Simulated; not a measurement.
A junction of MgSe and KF (rock salt type) with the (110) plane, the lattice of KF, plain interfaces has a valence offset of -5.42 eV and a conduction offset of +0.07 eV (KF less MgSe; cell of 7/7 layers).

Plane-wave PAW runs of the program at 420 eV without spin–orbit coupling: superlattices relaxed at PBE give the line-up of the potential, and HSE06 the edges of the strained bulks, on coarser meshes and at the points of PBE's edges. Conduction edges are the lowest valleys, and lattices are PBE's, which mostly lie over measured ones. Materials are held in the type named, stable or not, and perovskites are cubic and untilted by symmetry.

The pair is picked from cases where an offset moves by 0.05 eV or more.

### Question
How do they change on going to the lattice of MgSe, all else kept?

### Answer
The valence offset moves by +0.36 eV to -5.06 eV, and the conduction offset moves by +0.06 eV to +0.13 eV.
